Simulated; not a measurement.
## By hand: energy change on adding Cl to slab B from Cl2 (gas)

This concerns the energy change on adding Cl to slab B from Cl2 (gas). Reaction: cell B + 1/2 Cl2 (gas) → cell A. The sign is products less reactants.

A: a slab of Pt (fcc, Fm-3m) cut along (111), 6 atoms, hexagonal cell of 2.81 Å (6.8 Å²), symmetry P3m1 within 0.02 Å, 11.4 Å thick under 16 Å of vacuum, in-plane vectors held at the crystal's; planes from bottom to top: Pt × 5 | Cl, its two faces unlike (dipole correction applied); added, foreign or displaced atoms, above the top plane: Cl bound to 3 Pt at 2.82 Å; against B it holds Cl more, on a cell with one atom a plane. Spin state of A with PBE: run without spin.

B: a slab of Pt (fcc, Fm-3m) cut along (111), 5 atoms, hexagonal cell of 2.81 Å (6.8 Å²), symmetry P-3m1 within 0.02 Å, 9.2 Å thick under 16 Å of vacuum, in-plane vectors held at the crystal's; planes from bottom to top: Pt × 5; all atoms within 0.5 Å of the crystal's sites, in a cell too small to show a reconstruction; spin state with PBE: run without spin.

Setting: static, neutral cells (PAW) whose structures rest at the PBE level. The program runs with its PAW set soft_1. Other levels take these structures. The lattices are those relaxed with PBE, so at other levels the solids can be strained, which adds to the spread. A dispersion term (D3(BJ), or D4 for r2SCAN) was computed beside these levels and is taken off wherever the name lacks it. Spin-orbit coupling is left out. Cell A has symmetry P3m1 within 0.02 Å and got no random move, so less symmetric positions, which may lie lower, weren't tried.

Total energies of the cells in eV, at zero smearing width. They compare only within one column; the weights balance every element.

| cell | atoms | weight | r2SCAN | PBEsol |
|---|---|---|---|---|
| A: Pt(111) slab with Cl | 6 | +1 | -63773.01947 | -62985.86421 |
| B: Pt(111) slab | 5 | −1 | -62689.74025 | -61925.18050 |
| Cl2 (gas) | 2 | −1/2 | -2167.02949 | -2121.42160 |

r2SCAN: (-63773.01947) − (-62689.74025) − 1/2 × (-2167.02949) = 0.236 eV.

PBEsol: (-62985.86421) − (-61925.18050) − 1/2 × (-2121.42160) = 0.027 eV.

What follows from the r2SCAN value: Per mole of the reaction as written, 0.236 eV × 96.485 = 22.8 kJ.
